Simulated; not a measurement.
The reference is Se (space group P3_121, No. 152; made of chains).

```
Se
1.0
    4.50658     0.00000     0.00000
   -2.25329     3.90281     0.00000
    0.00000     0.00000     4.98884
Se
3
Cartesian
  0.97742   0.00000   4.15736
 -0.48871   0.84647   0.83147
  1.76458   3.05634   2.49442
```

Cartesian axes are those of the cell as printed.

All numbers come from an electronic-structure code, r2SCAN, PAW, cutoff 500 eV, no spin-orbit coupling, earlier PAW set.

Strains are applied to the cell and any free atomic positions relax; under stress the whole cell relaxes.

One change was made to it. Results:

```tsv
quantity	base	after
energy relative to the base (free energy F)	0 meV/atom	+14 meV/atom
volume per atom	29.25 Å³	29.66 Å³
```

**Question.** Name the change that was made.
A. uniaxial stress, 3 GPa compression along z
B. isotropic strain +2.86 %
C. tensor shear ε_xy = −0.41 %
D. tensor shear ε_yz = −0.76 %

**Answer.** A, uniaxial stress, 3 GPa compression along z. For comparison, the energy relative to the base in the other runs: tensor shear ε_yz = −0.76 % gives +0.3 meV/atom; isotropic strain +2.86 % gives +12 meV/atom; tensor shear ε_xy = −0.41 % gives 0.0 meV/atom.

Stability under load was not tested beyond the relaxation. No dispersion term is included, though the crystal is made of layers, chains or molecules, so its spacings can come out too wide.
